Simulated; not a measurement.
The parent structure is BAs in the zinc blende structure (space group F-43m, No. 216; a = 4.8094 Å). Axes: x, y, z lie along the cube axes.

One thing is altered: biaxial strain −2.16 %, plane normal [001], relaxed out of plane (Cartesian); in-plane vectors clamped, the third vector and the atoms free.

Calculations: PBE (plane waves to 420 eV, PAW, without spin-orbit coupling), earlier PAW set.

Task: Give the band edges at the high-symmetry points of the new zone, measured from its valence-band maximum.

Result: 
```csv
point,valence edge (eV),conduction edge (eV)
Γ,0.00,3.13
X,-4.31,1.19
P,-5.34,4.90
N,-1.75,2.59
M,-4.03,1.56
S,-3.35,2.29
S₀,-3.35,2.29
R,-5.39,5.11
G,-5.39,5.11
```

The gap is 0.93 eV, indirect, Γ → Γ–X (78 % along).

Stability against distortions was not tested. k-point labels follow each cell's own Brillouin zone.

The program is a code for electronic structure.
